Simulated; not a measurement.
Os: response to strain

The reference is Os in the hcp (Mg type) structure (space group P6_3/mmc, No. 194; a = 2.754 Å, c = 4.347 Å; relaxed with 0.1 eV smearing). Axes: x lies along a and z along c of the hexagonal cell.

Strains are applied to the cell with its other strains held at zero, and any free atomic positions relax.

Method: PBE, PAW, cutoff 420 eV, spin-orbit coupling left out.

Candidates:
(a) uniaxial strain ε_zz = +1.00 %
(b) uniaxial strain ε_zz = +0.50 %
(c) uniaxial strain ε_zz = +3.00 %

Notes on the quantities. energy relative to the base: free energy F.

Question: Roughly how much does each strain raise the energy relative to the base, in meV/atom? List the highest first.

Answer: (c) uniaxial strain ε_zz = +3.00 % (+30 meV/atom), (a) uniaxial strain ε_zz = +1.00 % (+3.5 meV/atom), (b) uniaxial strain ε_zz = +0.50 % (+0.9 meV/atom)

Stability against distortions was not tested. All final runs are without spin polarisation.
